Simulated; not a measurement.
SnO2 under load (space group P4_2/mnm), PBE, rigid bands run with an electronic-structure code. Condition of this run: uniaxial stress along c of -8 GPa (compression positive) (the target of the relaxation). Band gap 0.82 eV, N_c = 1.64e18 cm⁻³ and N_v = 4.93e19 cm⁻³ at 300 K, conductivity masses along x (a = (4.72, 0.00, 0.00) Å; b = (0.00, 4.72, 0.00) Å; c = (0.00, 0.00, 3.31) Å) of 0.178 mₑ (electrons) and 1.51 mₑ (holes). Take k_BT = 0.02585 eV.

Find the intrinsic carrier density and the intrinsic Fermi level.

n_i = √(N_c N_v) exp(−E_g/2k_BT) = 8.99e18 × exp(−15.86) = 1.2e12 cm⁻³. The level lies (k_BT/2) ln(N_v/N_c) = 44 meV from mid-gap (positive towards the conduction band). Each 0.1 eV added to the gap lowers n_i by a factor of 6.9.

What thermal injection velocity √(2k_BT/πm) limits a ballistic channel along the direction named?

1.28e7 cm/s for electrons and 4.38e6 cm/s for holes, a ratio of √(m_h/m_e) = 2.91, for dilute carriers.

Rigid bands with the computed gap; PBE puts the gap of SnO2 far too low, so the real n_i is smaller by many orders of magnitude; masses take one relaxation time for all states. Spin-orbit coupling is left out; where it splits the top of the valence band, N_v and the p-type Seebeck coefficient come out somewhat high without it. Geometry: cell and atoms relaxed with PBEsol.
